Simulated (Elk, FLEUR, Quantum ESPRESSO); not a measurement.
EuBeO3 (Pm-3m, 5 atoms in the cell) computed with different codes at matched settings

Self-consistent single point.

```
CELL_PARAMETERS angstrom
      3.64274     0.00000     0.00000
      0.00000     3.64274     0.00000
      0.00000     0.00000     3.64274
ATOMIC_POSITIONS crystal
  Eu 0.00000 0.00000 0.00000
  Be 0.50000 0.50000 0.50000
  O  0.50000 0.50000 0.00000
  O  0.00000 0.50000 0.50000
  O  0.50000 0.00000 0.50000
```
Moments meant for the start (each program seeds them in its own way; μB, in the order of the atoms Eu Be O O O): 7.0 0.0 0.0 0.0 0.0.

All programs got the same cell, k-point mesh and kind of occupations, and the same starting moments (in Quantum ESPRESSO's words: occupations = smearing; smearing = gaussian; degauss = 0.0073499 Ry; nspin = 2; K_POINTS = automatic 9 9 9 0 0 0); potentials, basis and cutoffs are each program's usual ones.

```tsv
code	model	size of the net moment (μB/atom)	cutoff
Quantum ESPRESSO	LDA (PZ), SSSP 1.1.2 efficiency (PBE) pseudopotentials	1.00	55 Ry
Elk	LDA (PW92), all-electron FP-LAPW, Elk's shipped species files, LAPW+lo basis	1.00	rgkmax 8
FLEUR	LDA (Vosko-Wilk-Nusair), all-electron FLAPW (FLEUR), scalar-relativistic valence	1.00	Kmax 3.8 1/bohr
```

The spread over the programs that give each value: size of the net moment within 0.00 μB/atom.

The starting cell comes from a database of computed structures (which also holds hypothetical and non-ambient phases and stackings), without a prior relaxation at this level. On Quantum ESPRESSO's run: Spin-orbit coupling is off. The magnetic order is the one reached from the typed start; others were not searched systematically. With U or open f shells several self-consistent states can exist. The f electrons are in the valence without U or exact exchange, which can misplace them near the Fermi level. Spin-orbit terms, which matter for f shells, are left out. In the base run, with a pressure of about -16 GPa the cell is away from its equilibrium volume at this level.

Q: Do the programs agree on the net moment, what could make other values differ, and what cannot be compared?

A: They agree on the net moment to the digits shown. Differences in other values can come from the potentials, where these differ, and from what each basis and cutoff leave unconverged. The valence holds different numbers of electrons (Quantum ESPRESSO 39, FLEUR 37). The zero of total energies and Fermi levels follows the potentials and each program's conventions, so they are not compared here. Elk and FLEUR treat all electrons, but the usual bases taken here (sphere radii, linearisation, local orbitals, empty states) were not tested for convergence, so the values are no reference for the others. The same LDA comes in different parametrisations, which differ slightly. Site moments depend on each program's spheres or projections; the total moment of the cell does not.

Left out of this page: unnamed code (with a known weakness of the program); GPAW (failed or unconverged).
